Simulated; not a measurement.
Li on the 1x1 (101) surface of tetragonal HfO2 (a metastable polymorph) (cut with top plane O), one in a 2x1 cell, energies for each (46.0 Å²). Energies are against an atom of bcc Li, without zero-point or thermal terms; each row is named by its start (#2, #3: further inequivalent places of a kind). No converged result for: 1 more start.

Host crystal: tetragonal HfO2, with a band gap (PBE, scalar-relativistic without spin-orbit coupling).

Method: PBE (plane waves to 420 eV, PAW).

Slab: 37 atoms, 7.6 Å thick at the start under the adsorbate (thin: gaps and levels are the slab's own); k 3x3x1, smearing 0.01 eV, dipole-corrected; 16 atoms held, the rest relaxed; each run with such symmetry as its start has; spin-polarised, no spin-orbit, no U, no dispersion correction.

A negative adsorption energy means that the adsorbate is more stable on the surface than in its reference. Starts that drift may end in the same place. Heights count from the host atoms within 0.3 Å of the top one.

```json
[
 {"starting site": "top O", "E_ads (eV)": "0.48", "height (Å)": "1.73", "nearest host atom (Å)": "O 1.75", "bonded to": "2 Hf + O", "change of the vacuum step (eV)": "-0.65", "lateral drift (Å)": "0.4", "moment (μB)": "1.0"},
 {"starting site": "top O #2", "E_ads (eV)": "0.52", "height (Å)": "1.66", "nearest host atom (Å)": "O 1.78", "bonded to": "3 Hf + O", "change of the vacuum step (eV)": "-1.01", "lateral drift (Å)": "0.6", "moment (μB)": "1.0"},
 {"starting site": "top Hf", "E_ads (eV)": "0.48", "height (Å)": "1.73", "nearest host atom (Å)": "O 1.75", "bonded to": "2 Hf + O", "change of the vacuum step (eV)": "-0.65", "lateral drift (Å)": "2.3", "moment (μB)": "1.0"},
 {"starting site": "over Hf at depth 1.0 Å", "E_ads (eV)": "0.47", "height (Å)": "1.11", "nearest host atom (Å)": "O 2.03", "bonded to": "3 Hf + 3 O", "change of the vacuum step (eV)": "-0.62", "lateral drift (Å)": "2.2", "moment (μB)": "1.0"},
 {"starting site": "over O at depth 1.5 Å", "E_ads (eV)": "0.48", "height (Å)": "1.73", "nearest host atom (Å)": "O 1.75", "bonded to": "2 Hf + O", "change of the vacuum step (eV)": "-0.65", "lateral drift (Å)": "1.7", "moment (μB)": "1.0"},
 {"starting site": "hollow beside Hf", "E_ads (eV)": "0.34", "height (Å)": "1.45", "nearest host atom (Å)": "O 1.76", "bonded to": "3 Hf + O", "change of the vacuum step (eV)": "[?]", "lateral drift (Å)": "1.8", "moment (μB)": "1.0"},
 {"starting site": "hollow Hf-Hf-O-O-O over O at depth 1.8 Å", "E_ads (eV)": "0.47", "height (Å)": "1.11", "nearest host atom (Å)": "O 2.03", "bonded to": "3 Hf + 3 O", "change of the vacuum step (eV)": "-0.61", "lateral drift (Å)": "0.2", "moment (μB)": "1.0"},
 {"starting site": "bridge Hf-O (span 2.0 Å)", "E_ads (eV)": "0.52", "height (Å)": "1.66", "nearest host atom (Å)": "O 1.78", "bonded to": "3 Hf + O", "change of the vacuum step (eV)": "-0.98", "lateral drift (Å)": "1.4", "moment (μB)": "1.0"}
]
```

**Question.** Fill in the missing entries.

**Answer.** 
- hollow beside Hf, change of the vacuum step (eV): -1.12
